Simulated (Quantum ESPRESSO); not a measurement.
Quantum ESPRESSO run on Hf (P6_3/mmc, 2 atoms in the cell): self-consistent single point

Method of the run: PBE, SSSP 1.1.2 efficiency (PBE) pseudopotentials (plane waves; Quantum ESPRESSO 7.5).

This input was run:

```fortran
&control
 calculation = 'scf'
 prefix = 'pwscf'
 outdir = './work'
 pseudo_dir = './'
 tprnfor = .true.
 tstress = .true.
/
&system
 ibrav = 4
 celldm(1) = 5.96613651
 celldm(3) = 1.5830718616
 nat = 2
 ntyp = 1
 ecutwfc = 60
 occupations = 'smearing'
 smearing = 'gaussian'
 degauss = 0.0073499
/
&electrons
 conv_thr = 1.0e-11
/
ATOMIC_SPECIES
Hf   178.4900  Hf-sp.oncvpsp.upf
ATOMIC_POSITIONS alat
Hf    0.00000000    0.57735027    0.39576796
Hf    0.50000000    0.28867514    1.18730390
K_POINTS automatic
8 8 5  0 0 0
```

Output (repeated stretches shortened):

```
     G-vector sticks info
     --------------------
     sticks:   dense  smooth     PW     G-vecs:    dense   smooth      PW
     Sum         583     583    169                18281    18281    2941

     bravais-lattice index     =            4
     lattice parameter (alat)  =       5.9661  a.u.
     unit-cell volume          =     291.1460 (a.u.)^3
     number of atoms/cell      =            2
     number of atomic types    =            1
     number of electrons       =        24.00
     number of Kohn-Sham states=           16
     kinetic-energy cutoff     =      60.0000  Ry
     charge density cutoff     =     240.0000  Ry
     scf convergence threshold =      1.0E-11
     mixing beta               =       0.7000
     number of iterations used =            8  plain     mixing
     Exchange-correlation= PBE
                           (   1   4   3   4   0   0   0)

     crystal axes: (cart. coord. in units of alat)
               a(1) = (   1.000000   0.000000   0.000000 )
               a(2) = (  -0.500000   0.866025   0.000000 )
               a(3) = (   0.000000   0.000000   1.583072 )

     reciprocal axes: (cart. coord. in units 2 pi/alat)
               b(1) = (  1.000000  0.577350 -0.000000 )
               b(2) = (  0.000000  1.154701  0.000000 )
               b(3) = (  0.000000 -0.000000  0.631683 )

     ./Hf-sp.oncvpsp.upf
     Pseudo is Norm-conserving + core correction, Zval = 12.0
     Using radial grid of 1656 points,  8 beta functions with:

     atomic species   valence    mass     pseudopotential
     Hf               12.00   178.49000     Hf( 1.00)

     24 Sym. Ops., with inversion, found (12 have fractional translation)

   Cartesian axes

     site n.     atom                  positions (alat units)
         1        Hf     tau(   1) = (   0.0000000   0.5773503   0.3957680  )
         2        Hf     tau(   2) = (   0.5000000   0.2886751   1.1873039  )

     number of k points=    30  Gaussian smearing, width (Ry)=  0.0073
                       cart. coord. in units 2pi/alat
        k(    1) = (   0.0000000   0.0000000   0.0000000), wk =   0.0062500
        k(    2) = (   0.0000000   0.0000000   0.1263367), wk =   0.0125000
        k(    3) = (   0.0000000   0.0000000   0.2526733), wk =   0.0125000
   [... 27 lines left out ...]

     Dense  grid:    18281 G-vectors     FFT dimensions: (  30,  30,  48)

     Initial potential from superposition of free atoms

     starting charge      23.9963, renormalised to      24.0000

     Self-consistent Calculation

     iteration #  1     ecut=    60.00 Ry     beta= 0.70
     Davidson diagonalization with overlap
     ethr =  1.00E-02,  avg # of iterations =  2.5

     Threshold (ethr) on eigenvalues was too large:
     Diagonalizing with lowered threshold

     Davidson diagonalization with overlap
     ethr =  1.23E-04,  avg # of iterations =  4.0

     total energy              =    -225.65400290 Ry
     estimated scf accuracy    <       0.03905061 Ry

     iteration #  2     ecut=    60.00 Ry     beta= 0.70
     Davidson diagonalization with overlap
     ethr =  1.63E-04,  avg # of iterations =  2.0

     total energy              =    -225.65886220 Ry
     estimated scf accuracy    <       0.00110503 Ry

     iteration #  3     ecut=    60.00 Ry     beta= 0.70
     Davidson diagonalization with overlap
     ethr =  4.60E-06,  avg # of iterations =  3.7

     total energy              =    -225.65896509 Ry
     estimated scf accuracy    <       0.00005312 Ry

   [... 3 blocks of this kind left out ...]

     iteration #  7     ecut=    60.00 Ry     beta= 0.70
     Davidson diagonalization with overlap
     ethr =  2.57E-12,  avg # of iterations =  4.7

     total energy              =    -225.65898293 Ry
     estimated scf accuracy    <          3.0E-11 Ry

     iteration #  8     ecut=    60.00 Ry     beta= 0.70
     Davidson diagonalization with overlap
     ethr =  1.25E-13,  avg # of iterations =  3.6

     End of self-consistent calculation

          k = 0.0000 0.0000 0.0000 (  2321 PWs)   bands (ev):

   -46.5926 -46.5087 -15.7915 -14.9490 -14.9490 -14.8116 -14.8061 -14.8061
     7.7331  11.4151  15.9923  16.4338  16.4338  16.7180  17.2975  17.2976

          k = 0.0000 0.0000 0.1263 (  2303 PWs)   bands (ev):

   -46.5846 -46.5168 -15.7040 -14.9354 -14.9354 -14.9121 -14.8198 -14.8198
     8.1118  11.2225  15.5240  16.2684  16.2684  16.3951  17.0063  17.0064

   [... 28 blocks of this kind left out ...]

     the Fermi energy is    15.3085 ev

!    total energy              =    -225.65898293 Ry
     estimated scf accuracy    <          6.1E-12 Ry
     smearing contrib. (-TS)   =      -0.00047810 Ry
     internal energy E=F+TS    =    -225.65850483 Ry

     The total energy is F=E-TS. E is the sum of the following terms:
     one-electron contribution =     -38.06402908 Ry
     hartree contribution      =      27.59027017 Ry
     xc contribution           =     -57.08716175 Ry
     ewald contribution        =    -158.09758417 Ry

     convergence has been achieved in   8 iterations

     Forces acting on atoms (cartesian axes, Ry/au):

     atom    1 type  1   force =     0.00000000   -0.00000000    0.00000000
     atom    2 type  1   force =     0.00000000    0.00000000    0.00000000

     Total force =     0.000000     Total SCF correction =     0.000000

          total   stress  (Ry/bohr**3)                   (kbar)     P=       53.81
   0.00036504   0.00000000   0.00000000           53.70        0.00        0.00
   0.00000000   0.00036504  -0.00000000            0.00       53.70       -0.00
   0.00000000   0.00000000   0.00036723            0.00        0.00       54.02

   JOB DONE.
```

The run converged in 8 iterations.

The starting cell has typed, rounded lattice constants, without a prior relaxation at this level. Its lattice was rescaled by a random factor within 2.5 % of one. With a pressure of about 5 GPa the cell is away from its equilibrium volume at this level.
